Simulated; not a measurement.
Base system: MgSe in the rock salt structure (space group Fm-3m, No. 225; a = 5.391 Å).

Method: LDA, PAW, 420 eV (spin-orbit coupling left out).

For the base:

| Property | Value |
|---|---|
| Lattice parameter a | 5.391 Å |
| Width of the top valence band | 2.68 eV |

It is then changed as follows: cell and atoms relaxed at a pressure of 30 GPa.

Q: Estimate the effect on the lattice parameter a and width of the top valence band.

A: The lattice parameter a shrinks by 0.441 Å to 4.950 Å; the width of the top valence band grows by 0.924 eV to 3.61 eV.

The levels and masses belong to the bands next to the band gap. Load acts through the strain it causes; cell and atoms are relaxed under it. Stability against distortions was not tested. No other phases were tried under pressure.
